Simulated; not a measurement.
**ZnS, response to strain**

Start from ZnS in the wurtzite structure (space group P6_3mc, No. 186; a = 3.845 Å, c = 6.306 Å). Axes: x lies along a and z along c of the hexagonal cell.

Strains are applied to the cell and any free atomic positions relax; under biaxial strain the out-of-plane vector relaxes too.

Levels (PAW): PBE (420 eV, without spin-orbit coupling); r2SCAN (500 eV, no spin-orbit coupling).

The base cell above is that of PBE; each level relaxes its own structures.

```json
[
 {"case": "biaxial strain +2.28 %, plane normal [001]", "band gap, PBE": "1.93 eV", "band gap, r2SCAN": "2.63 eV"},
 {"case": "isotropic strain −2.71 %", "band gap, PBE": "2.45 eV", "band gap, r2SCAN": "3.18 eV"},
 {"case": "isotropic strain −2.62 %", "band gap, PBE": "2.44 eV", "band gap, r2SCAN": "3.16 eV"},
 {"case": "isotropic strain −1.24 %", "band gap, PBE": "2.25 eV", "band gap, r2SCAN": "2.96 eV"},
 {"case": "tensor shear ε_yz = −0.98 %", "band gap, PBE": "2.06 eV", "band gap, r2SCAN": "2.76 eV"}
]
```

PBE lies below r2SCAN in every row, by 0.70 eV to 0.73 eV. They put the cases in the same order.

No phonon test of stability was made.
